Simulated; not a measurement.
**ZrSiO₄ (I4₁/amd, No. 141)**

Level of theory: PBEsol (plane waves, PAW).

Run with plane-wave cutoff 520 eV, 8×8×8 k mesh, Fermi–Dirac smearing 0.01 eV, scalar-relativistic PAW data made under PBE.

Cell: relaxed at this level.

- band gap: 4.71 eV (on the SCF k mesh)
- lattice parameter a: 6.617 Å
- lattice parameter c: 5.977 Å

Measured, for comparison: band gap 6 eV (temperature not stated, no zero-point or thermal correction, experimental value as cited; as tabulated in Pruneda and Artacho (2005), arXiv:cond-mat/0410737).

Spin–orbit coupling is not included.

The computed numbers hold no vibrational or temperature effects.

The result took about 4 core-minutes (a rough figure).
